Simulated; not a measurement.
## Na on the Zn site in wurtzite ZnO

Method: PBE, PAW (plane waves to 420 eV). The supercell holds 96 host sites (3×2×2 repeats of the orthorhombic cell of wurtzite), with a 2×2×2 shifted k-point sampling for the final energies. Site at the start: the Zn site. Charged cells carry a point-charge image correction with potential alignment at far atoms. Dielectric constants: PBE linear response of the host. Host gap at this level: 0.74 eV. Finite-size and sampling errors can reach tenths of an eV here. The semilocal functional narrows the gap, so deep levels can fall outside it. Spin–orbit coupling is left out. Each state is the lowest found from its start.

Charges from +1 to −1 were run; one beyond them could lie lower near a band edge.

```tsv
charge	moment (μB)	largest move off a lattice site (Å)	image correction with alignment (eV)
+1*	not spin-polarised	0.23	–
0*	quenched	0.22	–
−1	not spin-polarised	0.22	0.22
```

* At this level the carrier isn't localised at the defect: at charge +1 holes occupy the valence band; at charge 0 holes occupy the valence band. Such a state is shallow or no state of the defect, and this cell gives it no level.

Starting moments that weren't kept: charge 0 began with 1 μB and ended with 0.0.

Flagged in the runs: a host whose relaxation on this sampling wasn't shown to rest, a strain field that reaches the edge of the cell.
